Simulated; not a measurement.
**SnTe, response to strain**

Take SnTe in the rock salt structure (space group Fm-3m, No. 225; a = 6.4093 Å) as the base. Axes: x, y, z lie along the cube axes.

Strains are applied to the cell and any free atomic positions relax; under stress the whole cell relaxes.

Levels (PAW, earlier PAW set): PBE (420 eV, spin-orbit coupling left out); r2SCAN (500 eV, no SOC); HSE06 (420 eV, no SOC); PBE+SOC (420 eV, noncollinear with spin-orbit coupling); HSE06+SOC (420 eV, with spin-orbit coupling).

Band gaps by level, all at the geometries relaxed with PBE:

```json
[
 {"case": "base", "PBE": "0.05 eV", "r2SCAN": "0.19 eV", "HSE06": "0.30 eV", "PBE+SOC": "0.11 eV", "HSE06+SOC": "0.10 eV"},
 {"case": "isotropic strain +5.02 %", "PBE": "0.40 eV", "r2SCAN": "0.55 eV", "HSE06": "0.72 eV", "PBE+SOC": "0.23 eV", "HSE06+SOC": "0.52 eV"},
 {"case": "uniaxial strain ε_yy = −0.28 %", "PBE": "zero", "r2SCAN": "0.18 eV", "HSE06": "0.29 eV", "PBE+SOC": "–", "HSE06+SOC": "0.09 eV"},
 {"case": "uniaxial stress, 2 GPa tension along x", "PBE": "0.08 eV", "r2SCAN": "0.21 eV", "HSE06": "0.34 eV", "PBE+SOC": "0.07 eV", "HSE06+SOC": "0.15 eV"}
]
```

Single points use the geometry relaxed with PBE. HSE06 was sampled on its mesh, a few special points and the semilocal edge points, so its gap is an upper bound. Differences between runs with and without spin-orbit coupling are approximate. With Te present, leaving out spin-orbit coupling can change the band edges. Stability under load was not tested beyond the relaxation. The runs without spin-orbit coupling are not spin-polarised. Gaps under 0.05 eV, about the width of the smearing, are given as zero. The zero or small gap of SnTe can change with the level of theory.
